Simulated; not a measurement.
InAs: uniaxial stress, 2 GPa compression along z

The reference is InAs in the zinc blende structure (space group F-43m, No. 216; a = 6.187 Å). Axes: x, y, z lie along the cube axes.

Perturbation: uniaxial stress, 2 GPa compression along z, with the cell and atoms free to relax against it.

Calculations: PBE (PAW, scalar-relativistic without spin-orbit coupling). k-mesh 9×9×9 (Γ-centred); smearing 0.05 eV (Fermi–Dirac).

Volume per atom: 29.16 Å³ (base 29.60 Å³)
Space group: I-4m2 (No. 119) (base F-43m (No. 216))
Shortest interatomic distance: 2.668 Å (base 2.679 Å)
Energy relative to the base (free energy F): +9.9 meV/atom
Band gap: 0.06 eV (uncertain: the edges found look like a band crossing or inverted bands; the changed cell) (base zero)
Strain response (xx, yy, zz): (+1.85, +1.85, −5.02) % (rough)

Final structure:

```
CELL_PARAMETERS angstrom
      0.00000     3.15043     2.93803
      3.15043     0.00000     2.93803
      3.15043     3.15043     0.00000
ATOMIC_POSITIONS crystal
  As 0.25000 0.25000 0.25000
  In 0.00000 0.00000 0.00000
```

Without a gap, meshes like the base's 9×9×9 leave anisotropic stresses uncertain by several tenths of a GPa, and small strain energies with them. Stability under load was not tested beyond the relaxation. The final runs are not spin-polarised. The zero or small gap of InAs can change with the level of theory.
